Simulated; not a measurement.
Take GaCuSe2 in the chalcopyrite structure (space group I-42d, No. 122; a = 5.672 Å, c = 11.263 Å) as the base. Axes: x, y, z lie along a, b, c of the conventional cell.

(Cell as relaxed with PBE.)

Levels (PAW, earlier PAW set): PBE (420 eV, scalar-relativistic without spin-orbit coupling); r2SCAN (500 eV, spin-orbit coupling left out).

Each level relaxes its own structure.

```csv
base,PBE,r2SCAN
volume per atom,22.65 Å³,21.81 Å³
lattice parameter a,10.719 bohr,10.597 bohr
band gap,zero,0.57 eV
```

It is then changed as follows: tensor shear ε_xy = +1.89 % (engineering shear γ = 0.0378); the atoms relax in the strained cell.

```csv
quantity,PBE,r2SCAN
energy relative to the base (free energy F),+4.0 meV/atom,[?]
largest internal atomic displacement,0.023 Å,[?]
shortest interatomic distance,4.576 bohr,[?]
```

Problem. What does r2SCAN give?

Solution. 
- energy relative to the base (free energy F), r2SCAN: +4.3 meV/atom
- largest internal atomic displacement, r2SCAN: 0.025 Å
- shortest interatomic distance, r2SCAN: 4.537 bohr

PBE's energy relative to the base lies 0.3 meV/atom below r2SCAN's; PBE's shortest interatomic distance lies 0.039 bohr above r2SCAN's (0.9 %). Neither level is exact; r2SCAN is the comparison here, not a measurement.

Whether these cells are dynamically stable was not tested. All final runs are without spin polarisation. The zero or small gap of GaCuSe2 can change with the level of theory.
